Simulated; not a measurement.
## KTaO3: response to strain

Consider KTaO₃ in the cubic perovskite structure (space group Pm-3m, No. 221).

```
KTaO3
1.0
    4.02436     0.00000     0.00000
    0.00000     4.02436     0.00000
    0.00000     0.00000     4.02436
K Ta O
1 1 3
Direct
  0.00000   0.00000   0.00000
  0.50000   0.50000   0.50000
  0.50000   0.00000   0.50000
  0.00000   0.50000   0.50000
  0.50000   0.50000   0.00000
```

Cartesian axes are those of the cell as printed.

Strains are applied to the cell and any free atomic positions relax.

Method: Kohn–Sham DFT with the PBE functional, run with PAW and 420 eV plane waves, no spin-orbit coupling.

Candidates:
(a) tensor shear ε_xy = +2.00 %
(b) tensor shear ε_xy = +0.33 %
(c) tensor shear ε_xy = +1.00 %

Base values:

* **Band gap**: 2.16 eV

Task: Order them by band gap, highest first.

Result: (b) tensor shear ε_xy = +0.33 % (2.15 eV), (c) tensor shear ε_xy = +1.00 % (2.12 eV), (a) tensor shear ε_xy = +2.00 % (2.08 eV)

With Ta present, leaving out spin-orbit coupling can change the band edges. Gaps are Kohn–Sham eigenvalue differences; semilocal functionals usually give less than the measured gap. No phonon test of stability was made.
